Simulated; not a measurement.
Data:

```xyz
2
Lattice="0.0000 2.1269 2.0737 2.1269 0.0000 2.0737 2.1269 2.1269 0.0000" Properties=species:S:1:pos:R:3 pbc="T T T"
Mg     0.0000     0.0000     0.0000
O      2.1269     2.1269     2.0737
```

No spin polarisation.

Method: DFT with PBE, PAW potentials and a 420 eV plane-wave cutoff, no SOC. k-mesh 13×13×13 (Γ-centred); smearing 0.05 eV (Fermi–Dirac).

Predict the gap character.

Direct at Γ.

What is the computed stress (xx, yy, zz, yz, xz, xy; compression positive)?

(2.37, 2.37, 7.84, 0.00, 0.00, 0.00) GPa.

Predict the electron mass.

0.36 mₑ along z, 0.34 mₑ across (at Γ).

The cells carry an imposed strain or load. Masses are band curvatures over ±0.01 Å⁻¹ around the edge. Stability against distortions was not tested. The cell was made from MgO in the rock salt structure (space group Fm-3m, No. 225) by this change: uniaxial strain ε_zz = −2.50 %.
